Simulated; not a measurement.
Step 1 of the relaxation of Al vacancy + Ni on the Al site in fcc Al, charge 0: positions (Å) and forces (eV/Å). Method: PBE, PAW (plane waves to 420 eV). 4×4×4 shifted k-points, no spin polarisation. The relaxation began from host sites. No random moves were made, so the site's symmetry is held.

```
107
Lattice="12.1259 0.0000 0.0000 0.0000 12.1259 0.0000 0.0000 0.0000 12.1259" Properties=species:S:1:pos:R:3:forces:R:3 pbc="T T T"
Ni     0.0000     2.0210     2.0210    0.0000    0.2901    0.2901
Al     2.0210     0.0000     2.0210   -0.5082    0.3078   -0.1794
Al     2.0210     2.0210     0.0000   -0.5082   -0.1794    0.3078
Al     0.0000     0.0000     4.0420    0.0000    0.3188   -0.3707
Al     0.0000     2.0210     6.0629    0.0000    0.0032    0.0408
Al     2.0210     0.0000     6.0629   -0.0143    0.0250   -0.0317
Al     2.0210     2.0210     4.0420   -0.3098   -0.0006   -0.3271
Al     0.0000     0.0000     8.0839    0.0000    0.0016    0.0186
Al     0.0000     2.0210    10.1049    0.0000   -0.1559    0.1463
Al     2.0210     0.0000    10.1049   -0.1731    0.0122    0.1820
Al     2.0210     2.0210     8.0839   -0.0008    0.0022   -0.0349
Al     0.0000     4.0420     0.0000    0.0000   -0.3707    0.3188
Al     0.0000     6.0629     2.0210    0.0000    0.0408    0.0032
Al     2.0210     4.0420     2.0210   -0.3098   -0.3271   -0.0006
Al     2.0210     6.0629     0.0000   -0.0143   -0.0317    0.0250
Al     0.0000     4.0420     4.0420    0.0000   -0.3196   -0.3196
Al     0.0000     6.0629     6.0629    0.0000    0.0074    0.0074
Al     2.0210     4.0420     6.0629   -0.0270   -0.0281   -0.0271
Al     2.0210     6.0629     4.0420   -0.0270   -0.0271   -0.0281
Al     0.0000     4.0420     8.0839    0.0000   -0.0313    0.0027
Al     0.0000     6.0629    10.1049    0.0000    0.0173   -0.0110
Al     2.0210     4.0420    10.1049   -0.0188   -0.0082    0.0328
Al     2.0210     6.0629     8.0839    0.0012    0.0079    0.0051
Al     0.0000     8.0839     0.0000    0.0000    0.0186    0.0016
Al     0.0000    10.1049     2.0210    0.0000    0.1463   -0.1559
Al     2.0210     8.0839     2.0210   -0.0008   -0.0349    0.0022
Al     2.0210    10.1049     0.0000   -0.1731    0.1820    0.0122
Al     0.0000     8.0839     4.0420    0.0000    0.0027   -0.0313
Al     0.0000    10.1049     6.0629    0.0000   -0.0110    0.0173
Al     2.0210     8.0839     6.0629    0.0012    0.0051    0.0079
Al     2.0210    10.1049     4.0420   -0.0188    0.0328   -0.0082
Al     0.0000     8.0839     8.0839    0.0000    0.0156    0.0156
Al     0.0000    10.1049    10.1049    0.0000    0.1672    0.1672
Al     2.0210     8.0839    10.1049    0.0083   -0.0180   -0.0052
Al     2.0210    10.1049     8.0839    0.0083   -0.0052   -0.0180
Al     4.0420     0.0000     0.0000   -0.0541    0.0169    0.0169
Al     4.0420     2.0210     2.0210    0.0563    0.0122    0.0122
Al     6.0629     0.0000     2.0210    0.0000    0.0113   -0.0024
Al     6.0629     2.0210     0.0000    0.0000   -0.0024    0.0113
Al     4.0420     0.0000     4.0420   -0.0521    0.0277   -0.0437
Al     4.0420     2.0210     6.0629   -0.0011   -0.0080    0.0164
Al     6.0629     0.0000     6.0629    0.0000   -0.0077    0.0066
Al     6.0629     2.0210     4.0420    0.0000   -0.0095   -0.0217
Al     4.0420     0.0000     8.0839   -0.0148   -0.0047    0.0213
Al     4.0420     2.0210    10.1049    0.0269   -0.0006   -0.0084
Al     6.0629     0.0000    10.1049    0.0000   -0.0035   -0.0135
Al     6.0629     2.0210     8.0839    0.0000   -0.0090    0.0028
Al     4.0420     4.0420     0.0000   -0.0521   -0.0437    0.0277
Al     4.0420     6.0629     2.0210   -0.0011    0.0164   -0.0080
Al     6.0629     4.0420     2.0210    0.0000   -0.0217   -0.0095
Al     6.0629     6.0629     0.0000    0.0000    0.0066   -0.0077
Al     4.0420     4.0420     4.0420   -0.0336   -0.0230   -0.0230
Al     4.0420     6.0629     6.0629   -0.0359   -0.0153   -0.0153
Al     6.0629     4.0420     6.0629    0.0000   -0.0162    0.0047
Al     6.0629     6.0629     4.0420    0.0000    0.0047   -0.0162
Al     4.0420     4.0420     8.0839    0.0098    0.0102    0.0005
Al     4.0420     6.0629    10.1049   -0.0207   -0.0131    0.0198
Al     6.0629     4.0420    10.1049    0.0000   -0.0004    0.0009
Al     6.0629     6.0629     8.0839    0.0000   -0.0066    0.0303
Al     4.0420     8.0839     0.0000   -0.0148    0.0213   -0.0047
Al     4.0420    10.1049     2.0210    0.0269   -0.0084   -0.0006
Al     6.0629     8.0839     2.0210    0.0000    0.0028   -0.0090
Al     6.0629    10.1049     0.0000    0.0000   -0.0135   -0.0035
Al     4.0420     8.0839     4.0420    0.0098    0.0005    0.0102
Al     4.0420    10.1049     6.0629   -0.0207    0.0198   -0.0131
Al     6.0629     8.0839     6.0629    0.0000    0.0303   -0.0066
Al     6.0629    10.1049     4.0420    0.0000    0.0009   -0.0004
Al     4.0420     8.0839     8.0839   -0.0005   -0.0019   -0.0019
Al     4.0420    10.1049    10.1049    0.0107    0.0112    0.0112
Al     6.0629     8.0839    10.1049    0.0000    0.0151    0.0142
Al     6.0629    10.1049     8.0839    0.0000    0.0142    0.0151
Al     8.0839     0.0000     0.0000    0.0541    0.0169    0.0169
Al     8.0839     2.0210     2.0210   -0.0563    0.0122    0.0122
Al    10.1049     0.0000     2.0210    0.5082    0.3078   -0.1794
Al    10.1049     2.0210     0.0000    0.5082   -0.1794    0.3078
Al     8.0839     0.0000     4.0420    0.0521    0.0277   -0.0437
Al     8.0839     2.0210     6.0629    0.0011   -0.0080    0.0164
Al    10.1049     0.0000     6.0629    0.0143    0.0250   -0.0317
Al    10.1049     2.0210     4.0420    0.3098   -0.0006   -0.3271
Al     8.0839     0.0000     8.0839    0.0148   -0.0047    0.0213
Al     8.0839     2.0210    10.1049   -0.0269   -0.0006   -0.0084
Al    10.1049     0.0000    10.1049    0.1731    0.0122    0.1820
Al    10.1049     2.0210     8.0839    0.0008    0.0022   -0.0349
Al     8.0839     4.0420     0.0000    0.0521   -0.0437    0.0277
Al     8.0839     6.0629     2.0210    0.0011    0.0164   -0.0080
Al    10.1049     4.0420     2.0210    0.3098   -0.3271   -0.0006
Al    10.1049     6.0629     0.0000    0.0143   -0.0317    0.0250
Al     8.0839     4.0420     4.0420    0.0336   -0.0230   -0.0230
Al     8.0839     6.0629     6.0629    0.0359   -0.0153   -0.0153
Al    10.1049     4.0420     6.0629    0.0270   -0.0281   -0.0271
Al    10.1049     6.0629     4.0420    0.0270   -0.0271   -0.0281
Al     8.0839     4.0420     8.0839   -0.0098    0.0102    0.0005
Al     8.0839     6.0629    10.1049    0.0207   -0.0131    0.0198
Al    10.1049     4.0420    10.1049    0.0188   -0.0082    0.0328
Al    10.1049     6.0629     8.0839   -0.0012    0.0079    0.0051
Al     8.0839     8.0839     0.0000    0.0148    0.0213   -0.0047
Al     8.0839    10.1049     2.0210   -0.0269   -0.0084   -0.0006
Al    10.1049     8.0839     2.0210    0.0008   -0.0349    0.0022
Al    10.1049    10.1049     0.0000    0.1731    0.1820    0.0122
Al     8.0839     8.0839     4.0420   -0.0098    0.0005    0.0102
Al     8.0839    10.1049     6.0629    0.0207    0.0198   -0.0131
Al    10.1049     8.0839     6.0629   -0.0012    0.0051    0.0079
Al    10.1049    10.1049     4.0420    0.0188    0.0328   -0.0082
Al     8.0839     8.0839     8.0839    0.0005   -0.0019   -0.0019
Al     8.0839    10.1049    10.1049   -0.0107    0.0112    0.0112
Al    10.1049     8.0839    10.1049   -0.0083   -0.0180   -0.0052
Al    10.1049    10.1049     8.0839   -0.0083   -0.0052   -0.0180
```

The cell's energy here lies 0.50 eV above the relaxed end, reached after 4 steps.
